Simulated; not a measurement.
Base system: CsBr in the CsCl type structure (space group Pm-3m, No. 221).

```
CELL_PARAMETERS angstrom
      4.38897     0.00000     0.00000
      0.00000     4.38897     0.00000
      0.00000     0.00000     4.38897
ATOMIC_POSITIONS crystal
  Cs 0.00000 0.00000 0.00000
  Br 0.50000 0.50000 0.50000
```

Cartesian axes are those of the cell as printed.

Method: PBE, no spin-orbit coupling.

For the base:

- Band gap = 4.26 eV

One thing is altered: a free-standing slab of 6 layers (12 atoms, 2 a layer) is cut normal to [110], with 15 Å of vacuum and the in-plane cell held at bulk.

### Question
Estimate the effect on the gap character, change of the spacing d23 from its bulk value of 3.103 Å, excess energy per area of both faces and band gap.

### Answer
The gap character is direct at Γ; the change of the spacing d23 from its bulk value of 3.103 Å comes out as +0.6 %; the excess energy per area of both faces (slab less bulk energy over the cell's area: twice a surface energy) comes out as 0.25 J/m²; the band gap drops by 0.43 eV to 3.83 eV.

The excess energy carries the mismatch between the slab's and the bulk's meshes. Whether these cells are dynamically stable was not tested. k-point labels follow each cell's own Brillouin zone.
